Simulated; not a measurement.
Starting structure for O on the 1x1 (0001) surface of hexagonal WC (cut with top plane W), one in a 2x1 cell, started at the site 'over C at depth 1.4 Å'.

```
CELL_PARAMETERS angstrom
      5.84411     0.00000     0.00000
     -1.46103     2.53057     0.00000
      0.00000     0.00000    28.00000
ATOMIC_POSITIONS crystal
  W  0.00000 0.00000 0.34912
  W  0.50000 0.00000 0.34912
  C  0.33333 0.33333 0.39763
  C  0.83333 0.33333 0.39763
  W  0.00000 0.00000 0.44911
  W  0.50000 0.00000 0.44911
  C  0.33333 0.33333 0.50000
  C  0.83333 0.33333 0.50000
  W  0.00000 0.00000 0.55089
  W  0.50000 0.00000 0.55089
  C  0.33333 0.33333 0.60237
  C  0.83333 0.33333 0.60237
  W  0.00000 0.00000 0.65088
  W  0.50000 0.00000 0.65088
  O  0.33333 0.33333 0.70874
```

Method: PBE (plane waves to 420 eV, PAW).

Slab: 15 atoms, 8.4 Å thick at the start under the adsorbate (thin: gaps and levels are the slab's own); k 6x12x1, smearing 0.1 eV, dipole-corrected; 6 atoms held, the rest relaxed; symmetry of the start imposed; no spin, no spin-orbit, no U, no dispersion correction. Held atoms (counted from 1): 1, 2, 3, 4, 5, 6.

### Question
Which atoms move most when this structure relaxes, how far, and what energy is gained?

### Answer
the energy falls by 1.28 eV. At the end it is bonded to 3 W. In PBE it is, or lies within 0.03 eV of, the lowest of the starts that converged. Moves over a fifth of the largest (Å, atoms counted from 1):

| atom | Δx | Δy | Δz |
|---|---|---|---|
| O15 | -0.03 | -0.02 | -0.39 |

Path of the relaxation:

| step | E − E_final (eV) | largest force component (eV/Å) |
|---|---|---|
| 1 | 1.284 | 5.279 |
| 2 | 0.234 | 2.500 |
| 3 | 0.015 | 0.445 |
| 4 | 0.003 | 0.149 |
| 5 | 0.000 | 0.054 |
| 6 | 0.000 | 0.016 |
